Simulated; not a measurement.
Worked example: self-consistent single point of a (101) slab of CuI (cut from a parent of space group no. 216; 16 atoms in the cell).

Level of theory: PBE, PAW files (plane waves).

```yaml
crystal:
  lattice:
    - [5.91085, 0.00000, 0.00000]
    - [0.00000, 8.35920, 0.00000]
    - [0.00000, 0.00000, 20.41700]
  atoms:
    - { symbol: Cu, position: [0.00000, 0.62500, 0.44762] }
    - { symbol: Cu, position: [0.50000, 0.37500, 0.34285] }
    - { symbol: Cu, position: [0.00000, 0.12500, 0.44762] }
    - { symbol: Cu, position: [0.50000, 0.87500, 0.34285] }
    - { symbol: Cu, position: [0.00000, 0.12500, 0.65715] }
    - { symbol: Cu, position: [0.50000, 0.87500, 0.55238] }
    - { symbol: Cu, position: [0.00000, 0.62500, 0.65715] }
    - { symbol: Cu, position: [0.50000, 0.37500, 0.55238] }
    - { symbol: I, position: [0.25000, 0.37500, 0.44762] }
    - { symbol: I, position: [0.75000, 0.12500, 0.34285] }
    - { symbol: I, position: [0.25000, 0.87500, 0.44762] }
    - { symbol: I, position: [0.75000, 0.62500, 0.34285] }
    - { symbol: I, position: [0.25000, 0.87500, 0.65715] }
    - { symbol: I, position: [0.75000, 0.62500, 0.55238] }
    - { symbol: I, position: [0.25000, 0.37500, 0.65715] }
    - { symbol: I, position: [0.75000, 0.12500, 0.55238] }
```

Reference input (self-consistent single point, DFT, PBE, plane waves, PAW files): basis.ecutwfc = 30.9 Ry; kpoints.mp_grid.grid = 3 2 1; hamiltonian.xc = pbe; hamiltonian.pseudopotentials = {kind: paw} (the program's default PAW files); scf.occupations.method = gaussian; scf.occupations.width = 0.0147 Ry; efield.axis = 3; efield.dipole_correction = true. This run's input differs from it in these lines:

Input:
```diff
@@ -24,3 +24,3 @@
 basis:
-  ecutwfc: 30.9 Ry
+  ecutwfc: 24.6 Ry
 kpoints:
```

Output (repeated stretches shortened):

```
SCF iter   1: F=—  HF=-113107.652710 eV  |F-HF|=—  |Δ(HF+E_count)|=         —  Δρ=4.06e-2  dr2=1.18e1  ethr=3.10e-3  p=0.000 e·Å  D=1.15e-13 V/Å  ΔV_dip=-0.00 eV  dr2_dipole=1.12e-8  V_vac-E_F(+/−)=3.78/3.78 eV  ⟨swp⟩=16.8  Hψ=4020  notcnv=0
all-band conjugate gradients solve this SCF's bands
efield: sawtooth ramp at fractional position 0.9500 (placed from the atoms, in the widest stretch of the axis that holds none …
   [... lines left out ...]
SCF iter  12: F=—  HF=-113105.647589 eV  |F-HF|=—  |Δ(HF+E_count)|=   2.79e-7  Δρ=5.98e-6  dr2=1.96e-7  ethr=3.47e-11  p=0.000 e·Å  D=2.27e-7 V/Å  ΔV_dip=-0.00 eV  dr2_dipole=5.30e-11  V_vac-E_F(+/−)=3.82/3.82 eV  ⟨swp⟩=16.5  Hψ=3740  notcnv=0
SCF iter  13: F=-113105.647589 eV  HF=-113105.647589 eV  |F-HF|=1.55e-8  |Δ(HF+E_count)|=   3.52e-9  Δρ=1.70e-6  dr2=1.79e-8  ethr=3.47e-11  p=-0.000 e·Å  D=-2.39e-7 V/Å  ΔV_dip=0.00 eV  dr2_dipole=5.55e-11  V_vac-E_F(+/−)=3.82/3.82 eV  ⟨swp⟩=7.0  [...]
SCF 1 converged in 13 iterations: F = -113105.647589 eV  dr2 = 1.79e-8
Free energy (F): -113105.647589 eV
Internal energy: -113105.647581 eV  (E = F + TS)
E sigma→0 (E₀):  -113105.647585 eV
Entropy (-TS):   -0.000009 eV (-0.001 meV/atom)
Fermi energy:    1.740252 eV
Dipole field:    D = 0.000004 V/Å  (p = 0.000024 e·Å, saw-weighted, corrected)
Work function:   Φ+ = 3.8185 eV   Φ− = 3.8185 eV
Levels:          The Fermi level and band energies are counted from a zero that moves with the ramp; work functions are not
--- Forces (eV/Å), atoms counted from 1 ---
  atom   1  Cu    -0.14053251    -0.00000000    -0.01621547
  atom   2  Cu     0.40106123    -0.00000000     0.56886129
  atom   3  Cu    -0.14053251    -0.00000000    -0.01621547
  atom   4  Cu     0.40106123    -0.00000000     0.56886129
   [... lines left out ...]
  atom  10  I     -0.20296786     0.00000000    -0.61062145
  atom  11  I     -0.05757222     0.00000000    -0.29252126
  atom  12  I     -0.20296786     0.00000000    -0.61062145
  atom  13  I     -0.20298627    -0.00000000     0.61062201
  atom  14  I     -0.05756382     0.00000000     0.29253255
  atom  15  I     -0.20298627    -0.00000000     0.61062201
  atom  16  I     -0.05756382     0.00000000     0.29253255
```

The run converged in 13 iterations. Against the reference run the free energy goes up by 10.7 meV/atom, the largest force goes from 0.707 to 0.696 eV/Å and the gap on the mesh hardly changes (1.154 to 1.159 eV).

The starting cell has typed, rounded lattice constants, without a prior relaxation at this level. The slab is cut from that crystal, and its faces are unrelaxed. Its lattice was rescaled in the plane by a random factor within 2.5 % of one. Spin-orbit coupling is off. Spin polarisation is off, though cut faces can carry moments; a gap of a slab can lie between surface states. The cutoff lies below the one recommended for these files.

Cost on one core of a shared machine: roughly 80 s.
